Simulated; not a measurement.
## Unnamed-code run on Sr3BiN (P4mm, 5 atoms in the cell): self-consistent single point

Method: PBEsol, default PAW files made with PBE (plane waves; the unnamed code).

Input:

Unnamed-code input:
```yaml
# Sr3BiN
crystal:
  lattice:
    - [5.208765, 0.000000, 0.000000]
    - [0.000000, 5.208765, 0.000000]
    - [0.000000, 0.000000, 5.208765]
  atoms:
    - { symbol: Sr, position: [0.500000, 0.500000, 0.009599] }
    - { symbol: Sr, position: [0.000000, 0.500000, 0.500000] }
    - { symbol: Sr, position: [0.500000, 0.000000, 0.500000] }
    - { symbol: Bi, position: [0.000000, 0.000000, 0.000000] }
    - { symbol: N, position: [0.500000, 0.500000, 0.500000] }
basis:
  ecutwfc: 30.9 Ry
kpoints:
  mp_grid:
    grid: [5, 5, 5]
hamiltonian:
  xc: pbesol
  pseudopotentials:
    kind: paw
scf:
  occupations:
    method: fermi_dirac
    width: 0.0007 Ry
output:
  forces: true
  eigenvalues: true
  stress: true
```

Output, abridged:

```
WARN dft: RAYON_NUM_THREADS=1 ignored (pool sized by the plan → 1); use --threads N
Pseudopotentials: kind: paw
Pseudopotential: Sr, paw, valence charge 10
Pseudopotential: Bi, paw, valence charge 15
Pseudopotential: N, paw, valence charge 5
Crystal: 5 atoms, lattice volume = 141.320 Å³
Basis set: ecut = 420.4159175005146 eV, 2777 PW (Γ), exchange–correlation on 72×72×72 points (8 copies of the dense FFT grid, shifted against one another)
Bands: 30, of which v1, the nominal top of the filled ones, is band 25 counted from 1 (24 counted from 0)
Symmetry: 8 space group operations
Space group: P4mm (ITA 99), of the structure as read, at distance tolerance 5.2e-5 Å
k-points: 18 of 125 (time reversal used)
PAW frozen core: Sr, regenerated for the run's functional, and the local potential with it
PAW frozen core: Bi, regenerated for the run's functional, and the local potential with it
PAW frozen core: N, regenerated for the run's functional, and the local potential with it
Initial density: superposition of atomic densities (neutral atoms: chi_scale 0, normalization atom), corrected by the library's trained network
Initial wavefunctions: pseudopotential atomic-orbital guess
Eigensolver: davidson
Functional: x = pbesol(κ = 0.804, μ = 0.12345679012345678), c = pbesol(β = 0.046)
SCF iter   1: F=—  HF=-23101.863394 eV  |F-HF|=—  |Δ(HF+E_count)|=         —  Δρ=7.50e-3  dr2=1.06e-1  ethr=1.77e-3  ⟨swp⟩=10.2  Hψ=3024  notcnv=0
all-band conjugate gradients solve this SCF's bands
preconditioner: auto → Resta (q_TF=auto, 2.294 Å⁻¹)
SCF iter   2: F=—  HF=-23101.851417 eV  |F-HF|=—  |Δ(HF+E_count)|=   1.20e-2  Δρ=4.68e-3  dr2=4.26e-2  ethr=2.11e-4  ⟨swp⟩=2.9  Hψ=949  notcnv=0  defer=15
SCF iter   3: F=—  HF=-23101.844323 eV  |F-HF|=—  |Δ(HF+E_count)|=   7.09e-3  Δρ=8.78e-4  dr2=1.97e-3  ethr=8.52e-5  ⟨swp⟩=2.4  Hψ=737  notcnv=0  defer=17
SCF iter   4: F=—  HF=-23101.844000 eV  |F-HF|=—  |Δ(HF+E_count)|=   3.23e-4  Δρ=2.22e-4  dr2=6.14e-5  ethr=3.94e-6  ⟨swp⟩=2.6  Hψ=729  notcnv=0  defer=17
SCF iter   5: F=—  HF=-23101.843957 eV  |F-HF|=—  |Δ(HF+E_count)|=   4.24e-5  Δρ=6.35e-5  dr2=4.70e-6  ethr=1.23e-7  ⟨swp⟩=2.8  Hψ=926  notcnv=0  defer=17
SCF iter   6: F=—  HF=-23101.843958 eV  |F-HF|=—  |Δ(HF+E_count)|=   5.55e-7  Δρ=1.57e-5  dr2=3.07e-7  ethr=9.41e-9  ⟨swp⟩=2.1  Hψ=918  notcnv=0  defer=17
SCF iter   7: F=-23101.843958 eV  HF=-23101.843958 eV  |F-HF|=2.61e-9  |Δ(HF+E_count)|=   1.14e-7  Δρ=4.07e-6  dr2=1.37e-8  ethr=2.00e-10  ⟨swp⟩=10.7  Hψ=2697  notcnv=0
SCF 1 converged in 7 iterations: F = -23101.843958 eV  dr2 = 1.37e-8
SCF converged after 7 iterations
Free energy (F): -23101.843958 eV
Harris-Foulkes:  -23101.843958 eV  (|F-HF|=2.61e-9)
Internal energy: -23101.843958 eV  (E = F + TS)
E sigma→0 (E₀):  -23101.843958 eV
Entropy (-TS):   -0.000000 eV (-0.000 meV/atom)
Fermi energy:    8.901657 eV
--- Per-component energies (eV) ---
  E_band       = -356.373841
  E_kinetic    = 1169.308497
  E_local      = -3647.287562  (includes V_loc(G=0)·N_el)
  E_nonlocal   = 1215.344635
  E_hartree    = 1021.544912
  E_xc         = -725.092971
  E_vxc        = -705.463630  (∫ρ·V_xc dr)
  E_paw        = -18565.670519  (= ΣΔE_a)
  E_vpaw       = -431.366139  (= ΣTr[D̂ρ^β])
  E_aug_tail   = -0.000387  (compensation charges beyond the density's cutoff)
  E_ewald      = -3570.511456
  E_core_change = 0.520893  (= ΣΔE_core)
  E_smearing   = -0.000000  (= −TS)
  E_closure    = -0.000000  (closes the sum)
  Σ components = -23101.843958   (vs F -23101.843958, Δ=0.00e0)
--- Forces (eV/Å), atoms counted from 1 ---
  atom   1  Sr    -0.00000000     0.00000000    -0.25726274
  atom   2  Sr     0.00000000     0.00000000     0.10873596
  atom   3  Sr    -0.00000000     0.00000000     0.10873596
  atom   4  Bi    -0.00000000     0.00000000     0.02056242
  atom   5  N      0.00000000     0.00000000     0.01920567
  max |Σ_I F_I| component: 2.27e-5 eV/Å
--- Stress (GPa, compression-positive) ---
       -0.980819       0.000000       0.000000
        0.000000      -0.980819       0.000000
       -0.000000       0.000000      -0.922951
  P = ⅓ Tr σ = -0.9615 GPa (-9.615 kbar)
  The stress holds the Pulay correction. Without it, at fixed plane waves, as pw.x and ABINIT print it: P = -1.0376 GPa
--- Band table (eV; the first three rows and the last of 18) ---
  k-point 0: bands = ["-26.1853", "-26.0838", "-26.0786", "-13.0091", "-13.0091", "-13.0090", "-13.0039", "-13.0039", "-8.5470", "-8.5462", "-8.5462", "-8.2654", "-8.2621", "-8.2621", "-7.8941", "-7.8941", "-7.8932", "-3.0700", "-1.4398", "7.8537", [...]
  k-point 1: bands = ["-26.1769", "-26.0869", "-26.0836", "-13.0099", "-13.0099", "-13.0090", "-13.0044", "-13.0032", "-8.5214", "-8.5152", "-8.5152", "-8.2724", "-8.2724", "-8.2696", "-7.9881", "-7.9151", "-7.9151", "-2.9023", "-1.3635", "6.8164", [...]
  k-point 2: bands = ["-26.1582", "-26.1053", "-26.0835", "-13.0111", "-13.0111", "-13.0090", "-13.0053", "-13.0021", "-8.4475", "-8.4475", "-8.4456", "-8.3056", "-8.3056", "-8.2764", "-8.1704", "-7.9501", "-7.9501", "-2.6242", "-1.2338", "5.9076", [...]
  k-point 17: bands = ["-26.1225", "-26.1139", "-26.1081", "-13.0097", "-13.0096", "-13.0095", "-13.0015", "-13.0015", "-8.8575", "-8.5645", "-8.5552", "-8.5539", "-8.1087", "-8.1055", "-8.0969", "-7.8031", "-7.7985", "-1.8928", "-1.2087", "6.3024", [...]
```

The run converged in 7 iterations.

The starting cell comes from a database of computed structures (which also holds hypothetical and non-ambient phases and stackings), without a prior relaxation at this level. Its lattice was rescaled by up to half a per cent. One atom was moved a little off its site on purpose. Spin-orbit coupling is off. The unnamed code's pressure includes its estimate of the finite-basis (Pulay) stress.
